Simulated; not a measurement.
Starting structure for Cl on the 1x1 (0001) surface of hexagonal WC (cut with top plane W), one in a 2x2 cell, started at the site 'over C at depth 1.4 Å'.

Host crystal: hexagonal WC, a metal or without a clear band gap (PBE).

```
CELL_PARAMETERS angstrom
      5.84411     0.00000     0.00000
     -2.92206     5.06115     0.00000
      0.00000     0.00000    28.00000
ATOMIC_POSITIONS crystal
  W  0.00000 0.00000 0.34912
  W  0.00000 0.50000 0.34912
  W  0.50000 0.00000 0.34912
  W  0.50000 0.50000 0.34912
  C  0.33333 0.16667 0.39763
  C  0.33333 0.66667 0.39763
  C  0.83333 0.16667 0.39763
  C  0.83333 0.66667 0.39763
  W  0.00000 0.00000 0.44911
  W  0.00000 0.50000 0.44911
  W  0.50000 0.00000 0.44911
  W  0.50000 0.50000 0.44911
  C  0.33333 0.16667 0.50000
  C  0.33333 0.66667 0.50000
  C  0.83333 0.16667 0.50000
  C  0.83333 0.66667 0.50000
  W  0.00000 0.00000 0.55089
  W  0.00000 0.50000 0.55089
  W  0.50000 0.00000 0.55089
  W  0.50000 0.50000 0.55089
  C  0.33333 0.16667 0.60237
  C  0.33333 0.66667 0.60237
  C  0.83333 0.16667 0.60237
  C  0.83333 0.66667 0.60237
  W  0.00000 0.00000 0.65088
  W  0.00000 0.50000 0.65088
  W  0.50000 0.00000 0.65088
  W  0.50000 0.50000 0.65088
  Cl 0.33333 0.16667 0.72660
```

Calculation: PBE (plane waves to 420 eV, PAW).

Slab: 29 atoms, 8.4 Å thick at the start under the adsorbate (thin: gaps and levels are the slab's own); k 6x6x1, smearing 0.1 eV, dipole-corrected; 12 atoms held, the rest relaxed; held to the start's symmetry, so lower structures may exist; no spin, no spin-orbit, no U, no dispersion correction. Held atoms (counted from 1): 1, 2, 3, 4, 5, 6, 7, 8, 9, 10, 11, 12.

**Question.** Which atoms move most when this structure relaxes, how far, and what energy is gained?

**Answer.** the energy falls by 0.38 eV. At the end it is bonded to 3 W. In PBE it is, or lies within 0.03 eV of, the lowest of the starts that converged. Moves over a fifth of the largest (Å, atoms counted from 1):

```
atom    Δx    Δy     Δz
----  ----  ----  -----
Cl29  0.00  0.00  -0.32
```

Path of the relaxation:

```
step  E − E_final (eV)  largest force component (eV/Å)
----  ----------------  ------------------------------
1                0.376                           1.497
2                0.066                           0.813
3                0.037                           0.669
4                0.008                           0.270
5                0.000                           0.045
6                0.000                           0.010
```
